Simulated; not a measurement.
The reference is SnSe in the rock salt structure (space group Fm-3m, No. 225; a = 6.0609 Å; a model cell).

All numbers come from Kohn–Sham DFT with the PBE functional, run with PAW and 420 eV plane waves, without spin-orbit coupling.

For the base:

```
Quantity               Value
-------------------  -------
Lattice parameter a  6.061 Å
```

Now apply this change: a hydrostatic pressure of 1.5 GPa.

Problem. Estimate the effect on the lattice parameter a.

Solution. The lattice parameter a drops by 0.058 Å, from 6.061 Å to 6.003 Å.

Load acts through the strain it causes; cell and atoms are relaxed under it. No phonon test of stability was made. The base started in P3_121 and relaxed to Fm-3m at this level. The final runs are not spin-polarised.
